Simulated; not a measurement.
Base system: AlP in the zinc blende structure (space group F-43m, No. 216; a = 5.4786 Å). Axes: x, y, z lie along the cube axes.

Modification: strain tensor (xx, yy, zz, yz, xz, xy) = (+0.85, +0.83, −1.17, +0.52, −0.42, −1.16) %, atoms relaxed at fixed cell.

Level of theory: r2SCAN (plane waves to 500 eV, PAW, no spin-orbit coupling).

Give the band edges at the high-symmetry points of the new zone, measured from its valence-band maximum.


| point | valence edge (eV) | conduction edge (eV) |
|---|---|---|
| Γ | 0.00 | 3.72 |
| X | -0.70 | 3.36 |
| Y | -0.82 | 3.20 |
| Z | -0.80 | 3.06 |
| R | -0.81 | 3.04 |
| T | -2.13 | 1.89 |
| U | -2.12 | 1.89 |
| V | -2.19 | 1.75 |

The gap is 1.75 eV, indirect, Γ → V.

No phonon test of stability was made. k-point labels follow each cell's own Brillouin zone.

The program is a quantum-chemistry and plane-wave code.
